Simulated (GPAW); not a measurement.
## A short convergence ladder for TiZn (P4mm, 2 atoms in the cell)

```
TiZn
1.0
    3.13312     0.00000     0.00000
    0.00000     3.13312     0.00000
    0.00000     0.00000     3.13312
Ti Zn
1 1
Direct
  0.50000   0.50000   0.51596
  0.00000   0.00000   0.00000
```

Base method: PBEsol, LCAO dzp, GPAW PAW datasets PBEsol (made by gpaw-setup) in GPAW.

Base settings: mode = lcao; h = 0.18 Å; basis = dzp; xc = PBEsol; kpts = 5 5 5; mesh shift (steps) = 0 0 0; occupations.name = methfessel-paxton; occupations.width = 0.1 eV; occupations.order = 0; convergence.density = 1e-05 e/electron.

Core times come from one kind of shared machine, to one figure; runs under 30 s give none.

**The k-point mesh**

Only quantities that move along the ladder and can be compared are tabulated.

| kpts | free energy less the last step's (meV/atom) | largest difference of a force vector from the last step's (eV/Å) | core time / last (rough) |
|---|---|---|---|
| 2 2 2 | 115.52 | 0.496 | 0.3 |
| 3 3 3 | -38.79 | 0.020 | 0.1 |
| 5 5 5 | -1.39 | 0.007 | 0.4 |
| 6 6 6 | 0.00 | 0.000 | 1 |

Coarsest kpts that holds the forces within 0.01 eV/Å: not settled: the last two steps still differ by 0.007 eV/Å, over half the tolerance, so the ladder does not show it.

Coarsest kpts that holds the free energy within 5 meV/atom of the last step, with all finer ones: 5 5 5, at about 0.4 of the last step's time; the step before is off by 39 meV/atom.

On the base run: the starting cell comes from a database of computed structures (which also holds hypothetical and non-ambient phases and stackings), without a prior relaxation at this level. Its lattice was rescaled by up to half a per cent. One atom was moved a little off its site on purpose. Values carry the incompleteness of an atom-centred basis.
